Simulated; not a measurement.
Formation energies of neutral defects against the elements (graphite for carbon, diatomic gases, S8), in CuAl2 (I4/mcm) (eV), each at one geometry relaxed with PBE and evaluated with PBE, r2SCAN. Details: 48-site cell; 4×4×4 shifted k-points; no Hubbard U; not converged in cell size; the relaxation kept the symmetry of the starting site; flagged in the runs: for some of the defects a host that isn't quite at rest in this cell.

| defect | PBE | r2SCAN |
|---|---|---|
| Cu vacancy | 1.06 | 1.27 |
| Cu on the Al site | 0.55 | 0.68 |
| Al vacancy | 1.38 | 1.47 |
| Si on the Al site | 0.40 | 0.58 |
| Al on the Cu site | 0.77 | 0.68 |

PBE less r2SCAN: over the 5 rows with both numbers (drawn at random from the settled rows of this host; unsettled states are left out), mean -0.10 eV, median -0.12 eV, mean size 0.14 eV, from -0.21 to 0.09 eV.
